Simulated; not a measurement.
Start from GaN in the wurtzite structure (space group P6_3mc, No. 186; a = 3.1826 Å, c = 5.1853 Å).

The change: full substitution Ga → Al, then cell and atoms are relaxed.

Levels (PAW): PBEsol (420 eV, scalar-relativistic without spin-orbit coupling); HSE06 (420 eV, no spin-orbit coupling).

The geometry is relaxed with PBEsol.

- PBEsol lowest conduction level above the VBM at special points: Γ 4.09 eV; K 4.89 eV; L 5.17 eV

What does HSE06 give at this geometry for the lowest conduction level above the VBM at special points?

The lowest conduction level above the VBM at special points becomes Γ 5.54 eV; K 6.34 eV; L 6.64 eV (PBEsol: Γ 4.09 eV; K 4.89 eV; L 5.17 eV).

Single points use the geometry relaxed with PBEsol. The levels and masses belong to the bands next to the band gap. No phonon test of stability was made.
